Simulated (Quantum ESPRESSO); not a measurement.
A worked fit of the energy against the cutoff, with one run withheld: HfN (I4mm, 2 atoms in the cell)

```
HfN
1.0
    0.00000     2.24870     2.24870
    2.24870     0.00000     2.24870
    2.24870     2.24870     0.00000
Hf N
1 1
Cartesian
  0.00000   0.00000   0.05000
  2.24870   2.24870   2.24870
```

Computed with PBEsol, GBRV 1.5 ultrasoft (PBESOL) pseudopotentials (plane waves; Quantum ESPRESSO).

Base settings: ecutwfc = 40 Ry; ecutrho = 320 Ry; occupations = smearing; smearing = fermi-dirac; degauss = 0.0073499 Ry; potentials = {Hf: hf_pbesol_v1.uspp.F.UPF, N: n_pbesol_v1.2.uspp.F.UPF}; K_POINTS = automatic 5 5 5 0 0 0; conv_thr = 1e-10 Ry.

The density cutoff ecutrho was changed along with ecutwfc, at 8 times its value in every run. The last step of the ladder, which sets the zero, is ecutwfc = 96 Ry (ecutrho = 768 Ry).

The starting cell has typed, rounded lattice constants, without a prior relaxation at this level. Its lattice was rescaled by up to half a per cent. One atom was moved a little off its site on purpose. Without a gap this mesh is coarse (it stands for a supercell whose shortest vector is 16 Å).

An empirical form for the window shown: the miss falls exponentially with the largest wave vector, which goes as √cutoff: ln(ΔF) = a + b·√cutoff.

| ecutwfc | √cutoff (√Ry) | F less the last step's (meV/atom) | ln of it |
|---|---|---|---|
| 20 Ry | 4.472 | 1220.25 | 7.107 |
| 22 Ry | 4.690 | 624.63 | 6.437 |
| 24 Ry | 4.899 | 346.74 | 5.849 |
| 28 Ry | 5.292 | ? | ? |
| 32 Ry | 5.657 | 56.00 | 4.025 |

Problem. Fit the line to the 4 rows given and predict the withheld one.

Solution. Means: x̄ = 4.9295, ȳ = 5.8545. Σ(x − x̄)(y − ȳ) = -2.043 and Σ(x − x̄)² = 0.7969, so b = -2.564 and a = ȳ − b·x̄ = 18.494; ΔF halves for each 0.27 in √cutoff. The largest residual of the fitted rows is 0.084. At x = 5.292 the line gives 4.925, that is 138 meV/atom. The run gave 134.81 meV/atom, a miss of 3.19 meV/atom (2 %). The table is a window of a longer ladder. The rows were chosen because the form fits them, the withheld one included, so this shows the method and is no test of the form.

Left out of this page: 10 runs of the series outside the window shown, repeating another row's setting, or not comparable.
